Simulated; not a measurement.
A structure of Si 6H (hchhhc) (a stacking that need not occur in nature) off equilibrium:

```xyz
12
Lattice="3.8679 0.0000 0.0000 -1.9339 3.3497 0.0000 0.0000 0.0000 18.9486" Properties=species:S:1:pos:R:3 pbc="T T T"
Si     0.0000     0.0000     0.0000
Si     0.0000     0.0000     2.3686
Si     0.0000     4.4662     3.1581
Si     0.0000     4.4662     5.5267
Si     0.0000     2.2331     6.3162
Si     0.0000     2.2331     8.6848
Si     0.0000     4.4662     9.4743
Si     0.0000     4.4662    11.8429
Si     0.0000     2.2331    12.6324
Si     0.0000     2.2331    15.0010
Si     0.0000     4.4662    15.7905
Si     0.0000     4.4662    18.1591
```

All values below come from PBE (plane waves to 420 eV, PAW). Scalar-relativistic, without spin–orbit coupling. Its k-point mesh 9×9×2, Fermi–Dirac width 0.01 eV.

Question: What forces act on the atoms (eV/Å, in the order given), and what is the pressure?

Answer: 
```tsv
atom	Fx	Fy	Fz
Si1	0.000	0.000	-0.125
Si2	0.000	0.000	0.125
Si3	0.000	0.000	0.055
Si4	0.000	0.000	-0.058
Si5	0.000	0.000	-0.112
Si6	0.000	0.000	0.066
Si7	0.000	0.000	-0.052
Si8	0.000	0.000	0.052
Si9	0.000	0.000	-0.066
Si10	0.000	0.000	0.112
Si11	0.000	0.000	0.058
Si12	0.000	0.000	-0.055
```

Pressure: -0.07 GPa.
